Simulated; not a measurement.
## A computed series for CsPbCl3: response to strain

Start from CsPbCl3 in the cubic perovskite structure (space group Pm-3m, No. 221; a = 5.7356 Å).

Strains are applied to the cell and any free atomic positions relax.

The values are results of PBE, without spin-orbit coupling, not measurements.

```json
[
 {"isotropic strain (%)": "-3", "pressure (GPa)": "2.5"},
 {"isotropic strain (%)": "-2.4", "pressure (GPa)": "1.9"},
 {"isotropic strain (%)": "-1.8", "pressure (GPa)": "1.4"},
 {"isotropic strain (%)": "-1.2", "pressure (GPa)": "0.9"},
 {"isotropic strain (%)": "-0.6", "pressure (GPa)": "?"},
 {"isotropic strain (%)": "0", "pressure (GPa)": "0.0"}
]
```

Task: Fit P = P₀ − Bδ + Cδ² with δ = (1 + ε)³ − 1 to the rows shown and predict the withheld row.

Result: Least squares on the printed values gives P₀ = 0.0 GPa, B = 22.7 GPa, C = 66.6 GPa (largest residual 0.0 GPa); this predicts 0.4 GPa, and the run gives 0.4 GPa, in agreement.

Whether these cells are dynamically stable was not tested. Many cubic perovskites are stable only at high temperature; tilts and polar distortions were not tested. This is not the structure that CsPbCl3 has at room temperature and ambient pressure.
